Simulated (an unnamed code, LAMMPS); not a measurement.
Σ61 (001) twist, annealed from start 1, in Si (diamond structure)

Cell 30.21 × 30.21 × 29.96 Å, Si1320, 1320 atoms. Prepared with modified Tersoff potential of Kumagai et al. (Si.tersoff.mod) run with LAMMPS: 40 ps at 1250 K, cooling over 40 ps and minimisation with the cell free along the normal, at the potential's lattice parameter; then scaled to the PBE one. 

That structure was relaxed on with PBE, support functions at accuracy medium on the grid of 420 eV (unnamed code). Basis: localised support functions (accuracy medium) on a full density matrix. k-points: zone centre alone; occupations: Fermi-Dirac, 0.020 eV; spin polarisation not allowed. No spin-orbit coupling.

Geometry partly relaxed: the largest remaining force component is 0.364 eV/Å.

What does DFT change in the classical structure?

The energy falls by 14.3 meV an atom over 14 steps; atoms move by 0.156 Å root mean square, 1.25 Å at most.
```
quantity                                                     classical minimum  after DFT steps
-----------------------------------------------------------  -----------------  ---------------
3-fold atoms (%)                                                           0.2              1.1
4-fold atoms (%)                                                          92.7             96.1
5-fold atoms (%)                                                           6.8              2.7
6-fold atoms (%)                                                           0.3              0.1
spread of bond angles (°)                                                 11.0              9.3
energy over the crystal(s), each by its own level (eV/atom)              0.121            0.114
```
